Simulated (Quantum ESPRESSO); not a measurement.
A self-consistent single point of Y2CN2O2 (P-3m1, 7 atoms in the cell) with Quantum ESPRESSO.

Level of theory: PBEsol, PseudoDojo standard norm-conserving (PBESOL) pseudopotentials (plane waves; Quantum ESPRESSO).

The change in words: lattice scaled by 0.98. Reference geometry:
```
CELL_PARAMETERS angstrom
      3.66940     0.00000     0.00000
     -1.83470     3.17779     0.00000
      0.00000     0.00000     8.10351
ATOMIC_POSITIONS crystal
  Y  0.33333 0.66667 0.67752
  Y  0.66667 0.33333 0.32248
  C  0.00000 0.00000 0.00000
  N  0.00000 0.00000 0.15015
  N  0.00000 0.00000 0.84985
  O  0.33333 0.66667 0.39666
  O  0.66667 0.33333 0.60334
```

Reference input (self-consistent single point, DFT, PBEsol, plane waves, PseudoDojo standard norm-conserving (PBESOL) pseudopotentials): ecutwfc = 85 Ry; occupations = fixed; potentials = {Y: Y.upf, C: C.upf, N: N.upf, O: O.upf}; K_POINTS = automatic 7 7 3 0 0 0; nbnd = 30; conv_thr = 1e-10 Ry. This run's input differs from it in these lines:

```diff
@@ -10,4 +10,4 @@
   ibrav = 4
-  celldm(1) = 6.9341573882
-  celldm(3) = 2.208402809632
+  celldm(1) = 6.7954740280
+  celldm(3) = 2.208402928700
   nat = 7
```

Log, with long lists cut:

```
     Self-consistent Calculation

     iteration #  1     ecut=    85.00 Ry     beta= 0.70

     total energy              =    -282.32479802 Ry
     estimated scf accuracy    <       2.02154602 Ry

     iteration #  2     ecut=    85.00 Ry     beta= 0.70

     total energy              =    -282.41467064 Ry
     estimated scf accuracy    <       3.49989846 Ry

     iteration #  3     ecut=    85.00 Ry     beta= 0.70

     total energy              =    -283.17829201 Ry
     estimated scf accuracy    <       0.22825299 Ry

   [... 9 blocks of this kind left out ...]

     iteration # 13     ecut=    85.00 Ry     beta= 0.70

     total energy              =    -283.22216909 Ry
     estimated scf accuracy    <          9.8E-10 Ry

     iteration # 14     ecut=    85.00 Ry     beta= 0.70
     End of self-consistent calculation

     highest occupied, lowest unoccupied level (ev):     8.3704   12.3949

!    total energy              =    -283.22216909 Ry
     estimated scf accuracy    <          2.2E-11 Ry

     convergence has been achieved in  14 iterations

     Forces acting on atoms (cartesian axes, Ry/au):

     atom    1 type  1   force =     0.00000000   -0.00000000    0.01804146
     atom    2 type  1   force =    -0.00000000   -0.00000000   -0.01804146
     atom    3 type  2   force =    -0.00000000    0.00000000    0.00000000
     atom    4 type  3   force =    -0.00000000   -0.00000000    0.13445317
     atom    5 type  3   force =     0.00000000   -0.00000000   -0.13445317
     atom    6 type  4   force =     0.00000000    0.00000000    0.00294621
     atom    7 type  4   force =     0.00000000    0.00000000   -0.00294621

     Total force =     0.191895     Total SCF correction =     0.000012

          total   stress  (Ry/bohr**3)                   (kbar)     P=      149.07
   0.00068094  -0.00000000   0.00000000          100.17       -0.00        0.00
  -0.00000000   0.00068094   0.00000000           -0.00      100.17        0.00
   0.00000000   0.00000000   0.00167818            0.00        0.00      246.87

   JOB DONE.
```

The run converged in 14 iterations. Against the reference run the free energy goes up by 43.2 meV/atom, the pressure goes from 3.06 to 14.91 GPa, the largest force goes from 1.479 to 3.457 eV/Å and the gap on the mesh goes from 3.942 to 4.024 eV.

The starting cell comes from a database of computed structures (which also holds hypothetical and non-ambient phases and stackings), without a prior relaxation at this level. Its lattice was rescaled by a random factor within 2.5 % of one. For this run, on top of that: lattice scaled by 0.98. With a pressure of about 15 GPa the cell is away from its equilibrium volume at this level. Forces in this geometry exceed 1 eV/Å.

Cost on one core of a shared machine: roughly 60 s.
